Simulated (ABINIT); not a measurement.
**A self-consistent single point of InI (Cm, 4 atoms in the cell) with ABINIT**

Computed with LDA (PW92), PAW (JTH v2.0 LDA PAW) (plane waves; ABINIT 10.0.3).

The input file:

```
# InI, JTH v2.0 LDA PAW
pp_dirpath "./"
pseudos "In.LDA_PW-JTH.xml, I.LDA_PW-JTH.xml"
acell 6.8419698847 6.8419698847 4.8094720000 Angstrom
rprim
         0.3534024617   -0.9354713785    0.0000000000
         0.3534024617    0.9354713785    0.0000000000
         0.0000000000    0.0000000000    1.0000000000
natom 4
ntypat 2
znucl 49 53
typat 1 1 2 2
xred
         0.3967300000    0.6032700000    0.2603960000
         0.6032700000    0.3967300000    0.7500000000
         0.1461000000    0.8539000000    0.2500000000
         0.8539000000    0.1461000000    0.7500000000
ecut 40 Ry
pawecutdg 80 Ry
ixc 7
occopt 1
nband 24
kptopt 1
ngkpt 3 3 3
nshiftk 1
shiftk 0 0 0
nstep 100
tolvrs 1.0e-11
prtwf 0
prtden 0
```

Output, abridged:

```
 Symmetries : space group Cm (#  8); Bravais mC (1-face-center monocl.)

 -outvars: echo values of preprocessed input variables --------
            acell      1.2929449292E+01  1.2929449292E+01  9.0885849238E+00 Bohr
             ecut      2.00000000E+01 Hartree
              ixc           7
         kptrlatt        3    0    0      0    3    0      0    0    3
          kptrlen      2.72657548E+01
            natom           4
            nband          24
            ngfft          54      54      40
          ngfftdg          75      75      54
             nkpt          10
            nstep         100
             nsym           2
           ntypat           2
        pawecutdg      4.00000000E+01 Hartree
            rprim      3.5340246170E-01 -9.3547137850E-01  0.0000000000E+00
                       3.5340246170E-01  9.3547137850E-01  0.0000000000E+00
                       0.0000000000E+00  0.0000000000E+00  1.0000000000E+00
          spgroup           8
           tolvrs      1.00000000E-11
            typat      1  1  2  2
           useylm           1
             xred      3.9673000000E-01  6.0327000000E-01  2.6039600000E-01
                       6.0327000000E-01  3.9673000000E-01  7.5000000000E-01
                       1.4610000000E-01  8.5390000000E-01  2.5000000000E-01
                       8.5390000000E-01  1.4610000000E-01  7.5000000000E-01
            znucl       49.00000   53.00000

== DATASET  1 ==================================================================

 Exchange-correlation functional for the present dataset will be:
  LDA: Perdew-Wang 92 LSD fit to Ceperley-Alder data - ixc=7
 Citation for XC functional:
  J.P.Perdew and Y.Wang, PRB 45, 13244 (1992)

 Real(R)+Recip(G) space primitive vectors, cartesian coordinates (Bohr,Bohr^-1):
 R(1)=  4.5692992-12.0951298  0.0000000  G(1)=  0.1094260 -0.0413390  0.0000000
 R(2)=  4.5692992 12.0951298  0.0000000  G(2)=  0.1094260  0.0413390  0.0000000
 R(3)=  0.0000000  0.0000000  9.0885849  G(3)=  0.0000000  0.0000000  0.1100281
 Unit cell volume ucvol=  1.0045843E+03 bohr^3
 Angles (23,13,12)=  9.00000000E+01  9.00000000E+01  1.38608867E+02 degrees

 Coarse grid specifications (used for wave-functions):

 getcut: wavevector=  0.0000  0.0000  0.0000  ngfft=  54  54  40
         ecut(hartree)=     20.000   => boxcut(ratio)=   2.07481

 Fine grid specifications (used for densities):

 getcut: wavevector=  0.0000  0.0000  0.0000  ngfft=  75  75  54
         ecut(hartree)=     40.000   => boxcut(ratio)=   2.01038

   8.54623110E+03                                ecore*ucvol(ha*bohr**3)

_setup2: Arith. and geom. avg. npw (full set) are    4293.370    4293.348

--- !BeginCycle
solver: {iscf: 17, nstep: 100, nline: 4, wfoptalg: 10, }
tolerances: {tolvrs: 1.00E-11, }
...

     iter   Etot(hartree)      deltaE(h)  residm     nres2
 ETOT  1  -139.79766823721    -1.398E+02 1.250E-01 1.944E+00
 ETOT  2  -139.97643596876    -1.788E-01 4.912E-03 9.247E-01
 ETOT  3  -139.97471836604     1.718E-03 6.158E-04 2.265E-01
 ETOT  4  -139.97415344517     5.649E-04 4.005E-04 1.862E-02
 ETOT  5  -139.97414125373     1.219E-05 1.599E-04 2.891E-04
 ETOT  6  -139.97414388365    -2.630E-06 1.016E-04 1.445E-04
   [... 4 lines left out ...]
 ETOT 11  -139.97414350437     7.779E-11 7.862E-06 4.148E-09
 ETOT 12  -139.97414350437    -3.013E-12 5.509E-06 6.839E-10
 ETOT 13  -139.97414350437     2.188E-12 2.706E-06 1.027E-10
 ETOT 14  -139.97414350437    -5.684E-14 1.833E-06 3.329E-11
 ETOT 15  -139.97414350437    -5.400E-13 9.497E-07 9.370E-12

 At SCF step   15       nres2   =  9.37E-12 < tolvrs=  1.00E-11 =>converged.

 Cartesian components of stress tensor (hartree/bohr^3)
  sigma(1 1)=  8.93758731E-05  sigma(3 2)= -1.78463878E-07
  sigma(2 2)=  7.73658213E-05  sigma(3 1)=  0.00000000E+00
  sigma(3 3)=  8.19537248E-05  sigma(2 1)=  0.00000000E+00

 ----iterations are completed or convergence reached----

 reduced coordinates (array xred) for    4 atoms
       0.396730000000      0.603270000000      0.260396000000
       0.603270000000      0.396730000000      0.750000000000
       0.146100000000      0.853900000000      0.250000000000
       0.853900000000      0.146100000000      0.750000000000
 cartesian forces (eV/Angstrom) at end:
    1     -0.00000000000000     0.06962765354293    -0.02227211344342
    2     -0.00000000000000    -0.06755397097405     0.01167524954973
    3     -0.00000000000000     0.03900444798499    -0.00239114628264
    4     -0.00000000000000    -0.04107813055387     0.01298801017633
 frms,max,avg= 3.3450303E-02 6.9627654E-02   0.000E+00  1.457E-03 -1.816E-03 e/A
 length scales= 12.929449291534 12.929449291534  9.088584923782 bohr
              =  6.841969884700  6.841969884700  4.809472000000 angstroms
 Fermi (or HOMO) energy (hartree) =  -0.05136   Average Vxc (hartree)=  -0.32865
 Eigenvalues (hartree) for nkpt=  10  k points:
 kpt#   1, nband= 24, wtk=  0.03704, kpt=  0.0000  0.0000  0.0000 (reduced coord)
  -0.55032   -0.54914   -0.54781   -0.54725   -0.54669   -0.54642   -0.54638   -0.54593
  -0.54581   -0.54417   -0.50563   -0.48102   -0.20035   -0.17437   -0.16790   -0.14140
  -0.13042   -0.11709   -0.09839   -0.06819    0.09065    0.09628    0.09712    0.10363
 prteigrs : prtvol=0 or 1, do not print more k-points.

--- !EnergyTerms
comment             : Components of total free energy in Hartree
kinetic             :  3.48284899148612E+01
hartree             :  5.05624443594641E+01
xc                  : -2.34230314501355E+01
Ewald energy        : -9.46287864128300E+01
psp_core            :  8.50723124288838E+00
local_psp           : -1.35636990722290E+02
spherical_terms     :  1.98164997080144E+01
total_energy        : -1.39974143360027E+02
total_energy_eV     : -3.80889014544437E+03
...

-Cartesian components of stress tensor (GPa)         [Pressure= -2.4390E+00 GPa]
- sigma(1 1)=  2.62952853E+00  sigma(3 2)= -5.25058769E-03
- sigma(2 2)=  2.27618067E+00  sigma(3 1)=  0.00000000E+00
- sigma(3 3)=  2.41116142E+00  sigma(2 1)=  0.00000000E+00

 Calculation completed.
```

The run converged in 15 iterations.

The starting cell comes from a database of computed structures (which also holds hypothetical and non-ambient phases and stackings), without a prior relaxation at this level. Its lattice was rescaled by up to half a per cent. One atom was moved a little off its site on purpose.

These are the values that this program gave, and no reference: the one-centre exchange-correlation terms come from a truncated expansion.

Cost on one core of a shared machine: roughly 90 s.
